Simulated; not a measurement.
Input:

```yaml
crystal:
  lattice:
    - [5.67944, 0.00000, 0.00000]
    - [0.00000, 5.67944, 0.00000]
    - [0.00000, 0.00000, 5.75484]
  atoms:
    - { symbol: Cs, position: [0.00000, 0.00000, 0.00000] }
    - { symbol: Pb, position: [0.50000, 0.50000, 0.50000] }
    - { symbol: Cl, position: [0.00000, 0.50000, 0.50000] }
    - { symbol: Cl, position: [0.50000, 0.50000, 0.00000] }
    - { symbol: Cl, position: [0.50000, 0.00000, 0.50000] }
```

No spin polarisation.

Level of theory: PBE, PAW, 420 eV (spin-orbit coupling left out), earlier PAW set. Γ-centred 6×6×6 mesh, Fermi–Dirac width 0.05 eV.

Q: What is the computed gap character?

A: Direct at A.

Q: Estimate the mean in-plane stress (compression positive).

A: +0.6 GPa.

Q: What band gap does the calculation give?

A: 2.10 eV.

Spin-orbit coupling, missing from the scalar runs, can matter with Pb. The cells carry an imposed strain or load. Whether these cells are dynamically stable was not tested. The cell was made from CsPbCl3 in the cubic perovskite structure (space group Pm-3m, No. 221) by this change: biaxial strain −0.98 %, plane normal [001], relaxed out of plane. Many cubic perovskites are stable only at high temperature; tilts and polar distortions were not tested. This is not the structure that CsPbCl3 has at room temperature and ambient pressure.
